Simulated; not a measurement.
**ZnO, response to strain**

Take ZnO (space group P4_2/mnm, No. 136; a = 5.516 Å, c = 3.240 Å; a cell from a computed database, its experimental status unchecked) as the base. Axes: x, y, z lie along a, b, c of the conventional cell.

Strains are applied to the cell and any free atomic positions relax.

Levels (PAW): PBEsol (420 eV, no spin-orbit coupling); r2SCAN (500 eV, no spin-orbit coupling); HSE06 (420 eV, scalar-relativistic without spin-orbit coupling).

Band gaps by level, all at the geometries relaxed with PBEsol:

```csv
case,PBEsol,r2SCAN,HSE06
base,0.70 eV,1.20 eV,2.53 eV
uniaxial strain ε_zz = −2.47 %,0.68 eV,1.17 eV,(withheld)
uniaxial strain ε_zz = +5.48 %,0.74 eV,(withheld),not listed
"strain tensor (xx, yy, zz, yz, xz, xy) = (−1.17, +1.87, +0.77, −0.08, +0.28, +0.97) %",0.70 eV,1.19 eV,2.51 eV
"strain tensor (xx, yy, zz, yz, xz, xy) = (+0.01, +1.29, −0.18, +0.02, −0.52, +0.56) %",0.68 eV,1.17 eV,(withheld)
```

### Question
Fill in the withheld entries of the table.

### Answer

- uniaxial strain ε_zz = −2.47 %, HSE06: 2.52 eV
- uniaxial strain ε_zz = +5.48 %, r2SCAN: 1.24 eV
- strain tensor (xx, yy, zz, yz, xz, xy) = (+0.01, +1.29, −0.18, +0.02, −0.52, +0.56) %, HSE06: 2.49 eV

Single points use the geometry relaxed with PBEsol. Stability against distortions was not tested. This is not the structure that ZnO has at room temperature and ambient pressure.
